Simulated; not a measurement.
Unnamed-code run on BeO (P6_3mc, 12 atoms in the cell): self-consistent single point.

Method: PBE, PAW files (plane waves; the unnamed code).

The change in words: lattice scaled by 0.985. Reference geometry:
```xyz
12
Lattice="2.7424 0.0000 0.0000 -1.3712 2.3750 0.0000 0.0000 0.0000 13.4571" Properties=species:S:1:pos:R:3 pbc="T T T"
Be     0.0000     0.0000     0.0000
Be     0.0000     0.0000     6.7285
Be     1.3712     0.7917    11.2131
Be     0.0000     1.5834     4.4846
Be     1.3712     0.7917     2.2406
Be     0.0000     1.5834     8.9691
O      0.0000     0.0000    11.7695
O      0.0000     0.0000     5.0410
O      1.3712     0.7917     9.5256
O      0.0000     1.5834     2.7971
O      1.3712     0.7917     0.5585
O      0.0000     1.5834     7.2870
```

Reference input (self-consistent single point, DFT, PBE, plane waves, PAW files): kpoints.mp_grid.grid = 14 14 3; hamiltonian.xc = pbe; hamiltonian.pseudopotentials = {kind: paw} (the program's default PAW files); scf.occupations.method = fermi_dirac; scf.occupations.width = 0.136 eV. This run's input differs from it in these lines:

```diff
@@ -3,5 +3,5 @@
   lattice:
-    - [2.742445, 0.000000, 0.000000]
-    - [-1.371223, 2.375027, 0.000000]
-    - [0.000000, 0.000000, 13.457063]
+    - [2.701308, 0.000000, 0.000000]
+    - [-1.350655, 2.339402, 0.000000]
+    - [0.000000, 0.000000, 13.255207]
   atoms:
```

Output, abridged:

```
SCF iter   1: F=—  HF=-3982.156833 eV  |F-HF|=—  |Δ(HF+E_count)|=         —  Δρ=1.24e-1  dr2=1.16e1  ethr=3.10e-3  ⟨swp⟩=9.1  Hψ=9578  notcnv=0  defer=46
all-band conjugate gradients solve this SCF's bands
preconditioner: auto → none
SCF iter   2: F=—  HF=-3979.140193 eV  |F-HF|=—  |Δ(HF+E_count)|=    3.02e0  Δρ=3.46e-2  dr2=6.14e-1  ethr=3.10e-3  ⟨swp⟩=2.5  Hψ=3602  notcnv=0  defer=311
   [... lines left out ...]
SCF iter   4: F=—  HF=-3979.198591 eV  |F-HF|=—  |Δ(HF+E_count)|=   2.48e-2  Δρ=8.19e-4  dr2=2.63e-4  ethr=2.07e-4  ⟨swp⟩=2.0  Hψ=2569  notcnv=0  defer=311
SCF iter   5: F=—  HF=-3979.198808 eV  |F-HF|=—  |Δ(HF+E_count)|=   2.18e-4  Δρ=3.12e-4  dr2=5.92e-5  ethr=5.49e-7  ⟨swp⟩=2.0  Hψ=2477  notcnv=0  defer=311
SCF iter   6: F=—  HF=-3979.199903 eV  |F-HF|=—  |Δ(HF+E_count)|=   1.09e-3  Δρ=3.85e-5  dr2=1.07e-6  ethr=1.23e-7  ⟨swp⟩=2.0  Hψ=2568  notcnv=0  defer=311
SCF iter   7: F=-3979.199903 eV  HF=-3979.199903 eV  |F-HF|=3.10e-8  |Δ(HF+E_count)|=   3.87e-9  Δρ=8.65e-6  dr2=2.30e-8  ethr=2.08e-10  ⟨swp⟩=14.7  Hψ=10320  notcnv=0
SCF 1 converged in 7 iterations: F = -3979.199903 eV  dr2 = 2.30e-8
Free energy (F): -3979.199903 eV
Internal energy: -3979.199903 eV  (E = F + TS)
E sigma→0 (E₀):  -3979.199903 eV
Fermi energy:    9.559054 eV
--- Forces (eV/Å), atoms counted from 1 ---
  atom   1  Be     0.00000000    -0.00000000    -0.08166579
  atom   2  Be    -0.00000000     0.00000000    -0.08166579
  atom   3  Be    -0.00000000     0.00000000     0.03079320
  atom   4  Be     0.00000000    -0.00000000     0.03079320
  atom   5  Be    -0.00000000    -0.00000000     0.02453524
  atom   6  Be     0.00000000     0.00000000     0.02453524
  atom   7  O     -0.00000000     0.00000000     0.02031200
  atom   8  O      0.00000000    -0.00000000     0.02031200
  atom   9  O     -0.00000000     0.00000000     0.04145735
   [... lines left out ...]
  atom  12  O      0.00000000     0.00000000    -0.03541907
--- Stress (GPa, compression-positive) ---
        1.163345       0.000000       0.000000
        0.000000       1.163345       0.000000
        0.000000       0.000000      -0.211354
  P = ⅓ Tr σ = 0.7051 GPa (7.051 kbar)
  The stress holds the Pulay correction. Without it, at fixed plane waves, as pw.x and ABINIT print it: P = 0.1915 GPa
```

The run converged in 7 iterations. Against the reference run the free energy drops by 7.8 meV/atom, the pressure goes from -8.12 to 0.71 GPa, the largest force goes from 0.072 to 0.082 eV/Å and the gap on the mesh goes from 6.994 to 7.451 eV.

The starting cell was generated: these elements placed on a structure prototype, without a prior relaxation; it need not be a known phase or ordering of this composition. Its lattice was rescaled by a random factor within 2.5 % of one. For this run, on top of that: lattice scaled by 0.985. The unnamed code's pressure includes its estimate of the finite-basis (Pulay) stress. Without the estimate this run gives 0.19 GPa.

Keys are those of the unnamed code.
